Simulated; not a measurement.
A computed series for Si: alloy series

Take Si in the diamond structure (space group Fd-3m, No. 227; a = 5.470 Å) as the base.

The other end (x = 1) is Sn in the diamond structure (space group Fd-3m, No. 227): 36.87 Å³/atom, gap zero.

Sn replaces a fraction x of Si; each row is one arrangement (x, atoms in the cell, starting space group or random), fully relaxed.

Method: PBE/PAW, scalar-relativistic without spin-orbit coupling, earlier PAW set.

Notes on the quantities. mixing energy: to 0.01 eV only: unlike meshes or grids.

```json
[
 {"variant": "base", "mixing energy": "–", "volume per atom": "20.46 Å³"},
 {"variant": "x(Sn) = 0.5, 8 atoms, R3m (arrangement A)", "mixing energy": "+0.18 eV/atom", "volume per atom": "27.93 Å³"},
 {"variant": "x(Sn) = 0.5, 8 atoms, R3m (arrangement B)", "mixing energy": "+0.18 eV/atom", "volume per atom": "27.93 Å³"},
 {"variant": "x(Sn) = 0.625, 8 atoms, Amm2", "mixing energy": "+0.15 eV/atom", "volume per atom": "29.92 Å³"},
 {"variant": "x(Sn) = 0.75, 8 atoms, C2/m", "mixing energy": "+0.13 eV/atom", "volume per atom": "32.01 Å³"}
]
```

These are small ordered cells, not random alloys; other orderings at the same x differ. Whether these cells are dynamically stable was not tested. All final runs are without spin polarisation. The zero or small gap of Sn5Si3 can change with the level of theory.
